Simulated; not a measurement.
## PbSe: response to strain

The parent structure is PbSe in the rock salt structure (space group Fm-3m, No. 225).

```yaml
crystal:
  lattice:
    - [0.00000, 3.10889, 3.10889]
    - [3.10889, 0.00000, 3.10889]
    - [3.10889, 3.10889, 0.00000]
  atoms:
    - { symbol: Pb, position: [0.00000, 0.00000, 0.00000] }
    - { symbol: Se, position: [0.50000, 0.50000, 0.50000] }
```

Cartesian axes are those of the cell as printed.

Strains are applied to the cell and any free atomic positions relax; under biaxial strain the out-of-plane vector relaxes too.

All numbers come from PBE, PAW, 420 eV (no spin-orbit coupling).

Candidates:
(a) biaxial strain −1.50 %, plane normal [001], relaxed out of plane
(b) biaxial strain −0.50 %, plane normal [001], relaxed out of plane
(c) biaxial strain −1.00 %, plane normal [001], relaxed out of plane

Notes on the quantities. in-plane stress: mean in-plane stress (compression positive).

Q: Order them by in-plane stress, highest first.

A: (a) biaxial strain −1.50 %, plane normal [001], relaxed out of plane (+2.1 GPa), (c) biaxial strain −1.00 %, plane normal [001], relaxed out of plane (+1.3 GPa), (b) biaxial strain −0.50 %, plane normal [001], relaxed out of plane (+0.6 GPa)

No phonon test of stability was made.
